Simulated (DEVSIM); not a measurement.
DEVSIM, 1D Poisson equation in equilibrium, Boltzmann statistics, complete ionisation; no quantum confinement or tunnelling. Metal contacts follow the ideal Schottky-Mott rule: no Fermi-level pinning, no interface dipoles.

System: TiN/HfO2/p-Ge capacitor, at 300 K.

| layer (left to right) | material | thickness (nm) | Na (cm⁻³) |
|---|---|---|---|
| 1 | HfO2 | 10.0 | - |
| 2 | Ge | 4400 | 1.8e16 |

Metal gate on the left, work function 4.7 eV. Fixed charge at the semiconductor interface -5.4e11 cm⁻² (in units of +e); no interface traps.

This is a model device: material constants are rounded textbook-type values typed into the input, and sizes, dopings and lifetimes were drawn at random. Values at 300 K; Nc and Nv go as T^1.5, mobilities as T to minus their exponent, the gap by Varshni's rule with the affinity fixed.

| parameter | HfO2 | Ge |
|---|---|---|
| gap (eV) | 5.7 | 0.664 |
| affinity (eV) | 2.5 | 4 |
| permittivity | 22 | 16 |
| Nc (cm⁻³) | - | 1.04e19 |
| Nv (cm⁻³) | - | 6e18 |
| Varshni α (eV/K) | - | 0.000477 |
| Varshni β (K) | - | 235 |

One input was changed, with this effect: threshold voltage (band bending 2φF) 0.61 → 0.62 V; minimum of the low-frequency capacitance 0.0928 → 0.226 μF/cm²; flat-band voltage 0.23 → 0.22 V.

Task: Which change was it?
A. fixed charge -5.4e+11 → 7.35e+11 cm^-2
B. interface trap density 0 → 1e+12 cm^-2 eV^-1
C. temperature 300 → 500 K
D. gate work function 4.7 → 4.55 eV
E. substrate doping 1.8e+16 → 1.8e+15 cm^-3

Result: B, interface trap density 0 → 1e+12 cm^-2 eV^-1
